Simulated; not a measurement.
Start from Ag in the fcc (Cu type) structure (space group Fm-3m, No. 225; a = 4.1483 Å; relaxed with 0.1 eV smearing). Axes: x, y, z lie along the cube axes.

(Cell as relaxed with PBE.)

Levels (PAW): PBE (420 eV, spin-orbit coupling left out); PBEsol (420 eV, scalar-relativistic without spin-orbit coupling).

Each level relaxes its own structure.

```csv
base,PBE,PBEsol
volume per atom,17.85 Å³,16.65 Å³
lattice parameter a,7.839 bohr,7.661 bohr
band gap,zero,zero
```

Modification: the symmetric strain tensor [-0.0045 0.0125 0.0049; 0.0125 0.0056 -0.0063; 0.0049 -0.0063 -0.0112], atoms relaxed at fixed cell.

```tsv
quantity	PBE	PBEsol
energy relative to the base (free energy F)	+2.7 meV/atom	+3.5 meV/atom
stress (xx, yy, zz, yz, xz, xy; compression positive)	(1.1, 0.8, 1.2, 0.5, -0.4, -1.0) GPa	(1.5, 1.1, 1.6, 0.7, -0.6, -1.3) GPa
shortest interatomic distance	5.473 bohr	5.348 bohr
```

PBE's energy relative to the base lies 0.8 meV/atom below PBEsol's; PBE's shortest interatomic distance lies 0.125 bohr above PBEsol's (2.3 %). Neither level is exact; PBEsol is the comparison here, not a measurement.

Stability against distortions was not tested.
